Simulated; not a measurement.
This concerns the strain energy of Zn, cell A over cell B. The value is E(A) − E(B), in meV per atom.

A: Zn (hcp, P6₃/mmc), 2 atoms in the cell, strained: lattice held at the given values, k-point mesh 19×19×10 on the run's own vectors.
```yaml
crystal:
  lattice:
    - [2.77551, 0.00000, 0.00000]
    - [-1.38775, 2.40366, 0.00000]
    - [0.00000, 0.00000, 4.53240]
  atoms:
    - { symbol: Zn, position: [0.33333, 0.66667, 0.25000] }
    - { symbol: Zn, position: [0.66667, 0.33333, 0.75000] }
```

B: Zn (hcp, P6₃/mmc), 2 atoms in the cell, strained: lattice held at the given values, k-point mesh 20×20×9 on the run's own vectors.
```
CELL_PARAMETERS angstrom
      2.65292     0.00000     0.00000
     -1.32646     2.29749     0.00000
      0.00000     0.00000     4.96096
ATOMIC_POSITIONS crystal
  Zn 0.33333 0.66667 0.25000
  Zn 0.66667 0.33333 0.75000
```

Plane-wave PAW calculations with the program, its PAW set soft_1, cutoff 420 eV, 500 eV for r2SCAN. The structures are at rest with PBE, within the held lattices; other levels are single points on them. Neutral cells; Fermi-Dirac smearing of at most 0.10 eV in the solids, energies taken to zero width. The lattices are those relaxed with PBE or held as stated, so at other levels the solids can be strained, which adds to the spread. A dispersion term (D3(BJ), or D4 for r2SCAN) was computed beside these levels and is taken off wherever the name lacks it. No zero-point or thermal terms.

What value does r2SCAN give?

21 meV/atom for A less B, so Zn (hcp, P6₃/mmc) (B) lies lower.

List the value at the remaining levels and say how far they part.


```csv
Functional,value (meV/atom),less r2SCAN
PBE,15,-6
```

The levels span 6 meV/atom, from PBE (15) to r2SCAN (21).
